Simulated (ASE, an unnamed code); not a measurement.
A thermal frame of CdGeAs2, cell Cd16Ge16As32, held well above this temperature first to melt it [in the CHGNet run: it was liquid; mean temperature 1047 K (target 1020 K); density 4.74 g/cm³, volume +18 % from the start crystal's], from MD with the machine-learned potential CHGNet 0.3.0 in ASE at 1020 K. DFT level: PBE (plane waves, PAW; the unnamed code).

- plane-wave cutoff = 420 eV
- k-points = one point, (1/4, 1/4, 1/4)
- Fermi-Dirac width = 0.088 eV
- spin = not polarised; no spin-orbit coupling

A check of the k-sampling: on the last frame of the same run a denser mesh moved the PBE forces by 0.061 eV/Å rms, the static pressure by -0.02 GPa and the free energy by -3 meV/atom. CHGNet's forces on these frames are only 0.74 times the DFT ones, so the frames can hold arrangements that DFT's own dynamics would visit less often at this temperature.

```yaml
crystal:
  lattice:
    - [12.56940, 0.00000, 0.00000]
    - [0.00000, 12.56940, 0.00000]
    - [0.00000, 0.00000, 11.87110]
  atoms:
    - { symbol: Cd, position: [0.83022, 0.96990, 0.19425] }
    - { symbol: Cd, position: [0.22526, 0.53979, 0.03240] }
    - { symbol: Ge, position: [0.89214, 0.84545, 0.65115] }
    - { symbol: Ge, position: [0.06686, 0.21802, 0.39017] }
    - { symbol: As, position: [0.08304, 0.98807, 0.34078] }
    - { symbol: As, position: [0.69365, 0.51888, 0.60926] }
    - { symbol: As, position: [0.23327, 0.35184, 0.18340] }
    - { symbol: As, position: [0.60821, 0.87924, 0.22478] }
    - { symbol: Cd, position: [0.80489, 0.73485, 0.35574] }
    - { symbol: Cd, position: [0.34005, 0.87829, 0.00545] }
    - { symbol: Ge, position: [0.54402, 0.37900, 0.06982] }
    - { symbol: Ge, position: [0.12688, 0.83042, 0.93844] }
    - { symbol: As, position: [0.86698, 0.92815, 0.43637] }
    - { symbol: As, position: [0.45718, 0.83678, 0.39464] }
    - { symbol: As, position: [0.54659, 0.33649, 0.66869] }
    - { symbol: As, position: [0.96306, 0.39985, 0.02276] }
    - { symbol: Cd, position: [0.93408, 0.60654, 0.67068] }
    - { symbol: Cd, position: [0.49183, 0.55301, 0.56822] }
    - { symbol: Ge, position: [0.50055, 0.44799, 0.89313] }
    - { symbol: Ge, position: [0.26429, 0.18421, 0.31599] }
    - { symbol: As, position: [0.98516, 0.63615, 0.02667] }
    - { symbol: As, position: [0.36281, 0.95351, 0.52919] }
    - { symbol: As, position: [0.14116, 0.02352, 0.85539] }
    - { symbol: As, position: [0.70119, 0.36786, 0.45285] }
    - { symbol: Cd, position: [0.42673, 0.15640, 0.59177] }
    - { symbol: Cd, position: [0.15094, 0.93708, 0.58367] }
    - { symbol: Ge, position: [0.88991, 0.44075, 0.19684] }
    - { symbol: Ge, position: [0.46365, 0.96832, 0.71499] }
    - { symbol: As, position: [0.89259, 0.52541, 0.88684] }
    - { symbol: As, position: [0.34467, 0.07867, 0.88005] }
    - { symbol: As, position: [0.59764, 0.79525, 0.68206] }
    - { symbol: As, position: [0.78053, 0.73196, 0.75525] }
    - { symbol: Cd, position: [0.25478, 0.95114, 0.22799] }
    - { symbol: Cd, position: [0.68215, 0.41655, 0.20565] }
    - { symbol: Ge, position: [0.99511, 0.11874, 0.91609] }
    - { symbol: Ge, position: [0.04049, 0.29954, 0.20172] }
    - { symbol: As, position: [0.48232, 0.66566, 0.84595] }
    - { symbol: As, position: [0.60468, 0.06254, 0.28702] }
    - { symbol: As, position: [0.64775, 0.03808, 0.66177] }
    - { symbol: As, position: [0.96382, 0.56190, 0.32880] }
    - { symbol: Cd, position: [0.86520, 0.25095, 0.46593] }
    - { symbol: Cd, position: [0.41921, 0.62543, 0.29298] }
    - { symbol: Ge, position: [0.87012, 0.89770, 0.93423] }
    - { symbol: Ge, position: [0.67173, 0.36639, 0.84495] }
    - { symbol: As, position: [0.13994, 0.50837, 0.67069] }
    - { symbol: As, position: [0.74988, 0.19979, 0.21657] }
    - { symbol: As, position: [0.04477, 0.80295, 0.73448] }
    - { symbol: As, position: [0.12166, 0.53675, 0.46427] }
    - { symbol: Cd, position: [0.20338, 0.68748, 0.77457] }
    - { symbol: Cd, position: [0.49877, 0.34918, 0.34001] }
    - { symbol: Ge, position: [0.66485, 0.77142, 0.00219] }
    - { symbol: Ge, position: [0.65076, 0.20292, 0.03387] }
    - { symbol: As, position: [0.25540, 0.48595, 0.32252] }
    - { symbol: As, position: [0.69031, 0.58239, 0.85041] }
    - { symbol: As, position: [0.32249, 0.31451, 0.44086] }
    - { symbol: As, position: [0.82980, 0.77757, 0.12109] }
    - { symbol: Cd, position: [0.08389, 0.76194, 0.35533] }
    - { symbol: Cd, position: [0.32400, 0.39183, 0.66556] }
    - { symbol: Ge, position: [0.69719, 0.99946, 0.45910] }
    - { symbol: Ge, position: [0.59508, 0.94590, 0.02449] }
    - { symbol: As, position: [0.43406, 0.06171, 0.06914] }
    - { symbol: As, position: [0.60352, 0.72126, 0.48882] }
    - { symbol: As, position: [0.84557, 0.01207, 0.75113] }
    - { symbol: As, position: [0.54429, 0.61042, 0.07265] }
```

Forces from the machine-learned potential CHGNet 0.3.0 on some atoms (eV/Å):

| atom | Fx Fy Fz |
|---|---|
| Ge20 | -0.597 -0.944 -0.856 |
| As39 | 0.289 0.074 -0.216 |
| As46 | -0.079 -0.793 0.007 |
| As54 | -0.586 -0.689 0.393 |
| As56 | 0.623 -1.051 -0.507 |
| Cd57 | -0.017 0.370 0.027 |

### Question
Give the DFT forces on the same atoms (eV/Å), the static pressure (no kinetic part).

### Answer

```json
[
 {"atom": "Ge20", "Fx Fy Fz": "-0.700 -1.061 -0.953"},
 {"atom": "As39", "Fx Fy Fz": "0.774 0.163 -0.074"},
 {"atom": "As46", "Fx Fy Fz": "0.262 -1.268 0.166"},
 {"atom": "As54", "Fx Fy Fz": "-0.617 -0.558 0.550"},
 {"atom": "As56", "Fx Fy Fz": "0.545 -1.032 -0.025"},
 {"atom": "Cd57", "Fx Fy Fz": "-0.110 -0.118 0.033"}
]
```
- static pressure (no kinetic part) = 0.32 GPa
